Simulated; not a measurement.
## Pd, response to strain

Take Pd in the fcc (Cu type) structure (space group Fm-3m, No. 225; a = 3.945 Å; relaxed with 0.1 eV smearing) as the base. Axes: x, y, z lie along the cube axes.

Strains are applied to the cell and any free atomic positions relax.

Computed with plane-wave PAW DFT at the PBE level (unnamed code 420 eV), no spin-orbit coupling.

Candidates:
(a) tensor shear ε_xy = +0.29 %
(b) tensor shear ε_xy = +0.86 %
(c) tensor shear ε_xy = +2.00 %
(d) tensor shear ε_xy = +1.71 %

Notes on the quantities. energy relative to the base: free energy F.

Order them by energy relative to the base, highest first.

(c) tensor shear ε_xy = +2.00 % (+5.6 meV/atom), (d) tensor shear ε_xy = +1.71 % (+4.1 meV/atom), (b) tensor shear ε_xy = +0.86 % (+1.0 meV/atom), (a) tensor shear ε_xy = +0.29 % (+0.1 meV/atom)

Whether these cells are dynamically stable was not tested. All final runs are without spin polarisation.
